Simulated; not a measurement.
**Energy of NbSi2 (space group No. 191) less that of NbSi2 (space group No. 180), by level of theory**

The No. 191 phase is a hypothetical AlB2-type cell; the No. 180 phase has the CrSi2 type. No measured value is used here.

```tsv
level (code)	value (meV/atom)
PBE	[?]
PBEsol	475
PBE-D3(BJ)	474
```

Problem. What belongs in the gaps?

Solution. 
- PBE, value (meV/atom): 471

Each level is taken at its own relaxed cell. The program's density-functional and Hartree–Fock values are scalar-relativistic unless marked +SOC, with PAW data made under PBE.
